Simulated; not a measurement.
Starting structure for F on the 1x1 (100) surface of rock-salt TiC (cut with top plane C + Ti), one in a 2x1 cell, started at the site 'top Ti'.

Host crystal: rock-salt TiC, a metal or without a clear band gap (PBE).

```
CELL_PARAMETERS angstrom
      6.12783     0.00000     0.00000
      0.00000     3.06391     0.00000
      0.00000     0.00000    25.50000
ATOMIC_POSITIONS crystal
  C  0.00000 0.00000 0.37102
  C  0.50000 0.00000 0.37102
  Ti 0.25000 0.50000 0.37574
  Ti 0.75000 0.50000 0.37574
  C  0.25000 0.50000 0.45751
  C  0.75000 0.50000 0.45751
  Ti 0.00000 0.00000 0.45820
  Ti 0.50000 0.00000 0.45820
  C  0.00000 0.00000 0.54249
  C  0.50000 0.00000 0.54249
  Ti 0.25000 0.50000 0.54180
  Ti 0.75000 0.50000 0.54180
  C  0.25000 0.50000 0.62898
  C  0.75000 0.50000 0.62898
  Ti 0.00000 0.00000 0.62426
  Ti 0.50000 0.00000 0.62426
  F  0.50000 0.00000 0.71134
```

Level of theory: PBE (plane waves to 420 eV, PAW).

Slab: 17 atoms, 6.6 Å thick at the start under the adsorbate (thin: gaps and levels are the slab's own); k 5x10x1, smearing 0.1 eV, dipole-corrected; 8 atoms held, the rest relaxed; symmetry of the start imposed; no spin, no spin-orbit, no U, no dispersion correction. Held atoms (counted from 1): 1, 2, 3, 4, 5, 6, 7, 8.

Problem. Which atoms move most when this structure relaxes, how far, and what energy is gained?

Solution. the energy falls by 1.37 eV. At the end it is bonded to Ti. In PBE it is, or lies within 0.03 eV of, the lowest of the starts that converged. Moves over a fifth of the largest (Å, atoms counted from 1):

```json
[
 {"atom": "Ti16", "Δx": "0.00", "Δy": "0.00", "Δz": "0.31"},
 {"atom": "F17", "Δx": "0.00", "Δy": "0.00", "Δz": "-0.13"},
 {"atom": "C13", "Δx": "-0.04", "Δy": "0.00", "Δz": "-0.05"},
 {"atom": "C14", "Δx": "0.04", "Δy": "0.00", "Δz": "-0.05"}
]
```

Path of the relaxation:

```csv
step,E − E_final (eV),largest force component (eV/Å)
1,1.367,4.622
2,0.321,3.061
4,0.040,1.049
5,0.003,0.207
6,0.000,0.026
7,0.000,0.026
```
